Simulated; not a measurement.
A structure of (SrZrO3)1/(BaZrO3)6 cubic perovskite (001) superlattice on SrZrO3 (SrZrO3 held in this type, which need not be the stable form; untilted and non-polar, as the cell's symmetry holds it, where a distortion can lie lower) off equilibrium:

```
CELL_PARAMETERS angstrom
      4.17207     0.00000     0.00000
      0.00000     4.17207     0.00000
      0.00000     0.00000    30.02090
ATOMIC_POSITIONS crystal
  Sr 0.00000 0.00000 0.00000
  O  0.50000 0.50000 0.00000
  Zr 0.50000 0.50000 0.06949
  O  0.50000 0.00000 0.06949
  O  0.00000 0.50000 0.06949
  Ba 0.00000 0.00000 0.14124
  O  0.50000 0.50000 0.14124
  Zr 0.50000 0.50000 0.21299
  O  0.50000 0.00000 0.21299
  O  0.00000 0.50000 0.21299
  Ba 0.00000 0.00000 0.28474
  O  0.50000 0.50000 0.28474
  Zr 0.50000 0.50000 0.35650
  O  0.50000 0.00000 0.35650
  O  0.00000 0.50000 0.35650
  Ba 0.00000 0.00000 0.42825
  O  0.50000 0.50000 0.42825
  Zr 0.50000 0.50000 0.50000
  O  0.50000 0.00000 0.50000
  O  0.00000 0.50000 0.50000
  Ba 0.00000 0.00000 0.57175
  O  0.50000 0.50000 0.57175
  Zr 0.50000 0.50000 0.64350
  O  0.50000 0.00000 0.64350
  O  0.00000 0.50000 0.64350
  Ba 0.00000 0.00000 0.71526
  O  0.50000 0.50000 0.71526
  Zr 0.50000 0.50000 0.78701
  O  0.50000 0.00000 0.78701
  O  0.00000 0.50000 0.78701
  Ba 0.00000 0.00000 0.85876
  O  0.50000 0.50000 0.85876
  Zr 0.50000 0.50000 0.93051
  O  0.50000 0.00000 0.93051
  O  0.00000 0.50000 0.93051
```

Computed with PBE (plane waves to 420 eV, PAW). Scalar-relativistic, without spin–orbit coupling. Its k-point mesh 6×6×1, Fermi–Dirac width 0.01 eV.

### Question
What forces act on the atoms (eV/Å, in the order given), and what is the pressure?

### Answer
```json
[
 {"atom": "Sr1", "Fx": "0.000", "Fy": "0.000", "Fz": "0.000"},
 {"atom": "O2", "Fx": "0.000", "Fy": "0.000", "Fz": "0.000"},
 {"atom": "Zr3", "Fx": "0.000", "Fy": "0.000", "Fz": "0.385"},
 {"atom": "O4", "Fx": "0.000", "Fy": "0.000", "Fz": "-0.167"},
 {"atom": "O5", "Fx": "0.000", "Fy": "0.000", "Fz": "-0.167"},
 {"atom": "Ba6", "Fx": "0.000", "Fy": "0.000", "Fz": "0.036"},
 {"atom": "O7", "Fx": "0.000", "Fy": "0.000", "Fz": "0.103"},
 {"atom": "Zr8", "Fx": "0.000", "Fy": "0.000", "Fz": "-0.009"},
 {"atom": "O9", "Fx": "0.000", "Fy": "0.000", "Fz": "-0.003"},
 {"atom": "O10", "Fx": "0.000", "Fy": "0.000", "Fz": "-0.003"},
 {"atom": "Ba11", "Fx": "0.000", "Fy": "0.000", "Fz": "0.002"},
 {"atom": "O12", "Fx": "0.000", "Fy": "0.000", "Fz": "0.005"},
 {"atom": "Zr13", "Fx": "0.000", "Fy": "0.000", "Fz": "0.000"},
 {"atom": "O14", "Fx": "0.000", "Fy": "0.000", "Fz": "0.000"},
 {"atom": "O15", "Fx": "0.000", "Fy": "0.000", "Fz": "0.000"},
 {"atom": "Ba16", "Fx": "0.000", "Fy": "0.000", "Fz": "0.000"},
 {"atom": "O17", "Fx": "0.000", "Fy": "0.000", "Fz": "0.000"},
 {"atom": "Zr18", "Fx": "0.000", "Fy": "0.000", "Fz": "0.000"},
 {"atom": "O19", "Fx": "0.000", "Fy": "0.000", "Fz": "0.000"},
 {"atom": "O20", "Fx": "0.000", "Fy": "0.000", "Fz": "0.000"},
 {"atom": "Ba21", "Fx": "0.000", "Fy": "0.000", "Fz": "0.000"},
 {"atom": "O22", "Fx": "0.000", "Fy": "0.000", "Fz": "0.000"},
 {"atom": "Zr23", "Fx": "0.000", "Fy": "0.000", "Fz": "0.000"},
 {"atom": "O24", "Fx": "0.000", "Fy": "0.000", "Fz": "0.000"},
 {"atom": "O25", "Fx": "0.000", "Fy": "0.000", "Fz": "0.000"},
 {"atom": "Ba26", "Fx": "0.000", "Fy": "0.000", "Fz": "-0.002"},
 {"atom": "O27", "Fx": "0.000", "Fy": "0.000", "Fz": "-0.005"},
 {"atom": "Zr28", "Fx": "0.000", "Fy": "0.000", "Fz": "0.009"},
 {"atom": "O29", "Fx": "0.000", "Fy": "0.000", "Fz": "0.003"},
 {"atom": "O30", "Fx": "0.000", "Fy": "0.000", "Fz": "0.003"},
 {"atom": "Ba31", "Fx": "0.000", "Fy": "0.000", "Fz": "-0.036"},
 {"atom": "O32", "Fx": "0.000", "Fy": "0.000", "Fz": "-0.103"},
 {"atom": "Zr33", "Fx": "0.000", "Fy": "0.000", "Fz": "-0.385"},
 {"atom": "O34", "Fx": "0.000", "Fy": "0.000", "Fz": "0.167"},
 {"atom": "O35", "Fx": "0.000", "Fy": "0.000", "Fz": "0.167"}
]
```

Pressure: 1.17 GPa.
